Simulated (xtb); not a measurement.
xtb 6.7.1, GFN1-xTB: Co(amdMe)(nacnac)(OH2)2, charge 0, multiplicity 4, 44 atoms. The geometry is a generated start, not checked to be a minimum at this level.

```json
{
  "run_flags": "--grad",
  "method": "GFN1-xTB",
  "--acc": "1 (default)",
  "--etemp (K)": "300 (default)",
  "basis_functions": "130",
  "valence_electrons": "111"
}
```

Charge 0 and multiplicity 4 are set for this test and not shown to be the ground state. GFN-xTB has no spin term: --uhf 3 sets the occupations alone.

One run each on 1 thread. Values of broydamp tried: 0.02, 0.05, 0.1, 0.2, 0.4 (default), 0.6, 0.8, 1.

**Question.** How does the count of SCC iterations change with broydamp, and where is it least?

**Answer.** Fewest SCC iterations, within one of each other: 0.2 with 17, 0.4 (default) with 16. The count rises to 35 at 0.02. All converge to one solution.

| broydamp | SCC iterations | end |
|---|---|---|
| 0.02 | 35 | same solution |
| 0.05 | 24 | same solution |
| 0.1 | 20 | same solution |
| 0.2 | 17 | same solution |
| 0.4 (default) | 16 | same solution |
| 0.6 | 18 | same solution |
| 0.8 | 20 | same solution |
| 1 | 25 | same solution |
